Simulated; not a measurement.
## Carrier properties of zinc-blende ZnO under load (space group Imm2)

```yaml
crystal:
  lattice:
    - [-0.00888, 2.26302, 2.29161]
    - [2.26302, -0.00888, 2.29161]
    - [2.25414, 2.25414, 0.00000]
  atoms:
    - { symbol: Zn, position: [0.00093, 0.00093, 0.99907] }
    - { symbol: O, position: [0.74907, 0.74907, 0.75093] }
```

Method: PBEsol with spin-orbit coupling, rigid bands (plane waves, PAW). Condition of this run: uniaxial stress along [110] of 1 GPa (compression positive) (the target of the relaxation). Geometry: cell and atoms relaxed with PBEsol, then loaded as said.

```
Item                                                                                                                                                                  Value
---------------------------------------------------------------------------------------------------------------------------------------  ----------------------------------
band gap                                                                                                                                                            0.57 eV
electron conductivity mass (300 K, dilute)                                                                                               0.136 (x), 0.136 (y), 0.142 (z) mₑ
hole conductivity mass (300 K, dilute)                                                                                                      1.66 (x), 1.66 (y), 1.76 (z) mₑ
effective density of states N_c (300 K)                                                                                                                         1.2e18 cm⁻³
effective density of states N_v (300 K)                                                                                                                         7.8e19 cm⁻³
density-of-states mass, electrons                                                                                                                                  0.131 mₑ
density-of-states mass, holes                                                                                                                                        2.1 mₑ
Seebeck coefficient, n-type 1e19 cm⁻³, 300 K                                                                                                                       -85 μV/K
best n-type power factor at 300 K for τ = 10 fs (best axis; densities from 1e16 to 1e21 cm⁻³ tried, whether or not they can be reached)        1.34 μW/(cm·K²) at 3e18 cm⁻³
Seebeck coefficient, p-type 1e19 cm⁻³, 300 K                                                                                                                       453 μV/K
```

Rigid bands; masses and Seebeck coefficients take one relaxation time τ for all states and one kind of carrier; polarons and phonon drag are left out. The axes x, y and z are those of the unloaded cubic cell. The load lies midway between x and y, so these two have equal masses by symmetry; within that plane, holes are lighter along the load [110] than across it, while electrons stay nearly isotropic.

This is zinc-blende ZnO, whose cubic symmetry the load lowers to Imm2. The form stable at room temperature and pressure is wurtzite (space group No. 186).
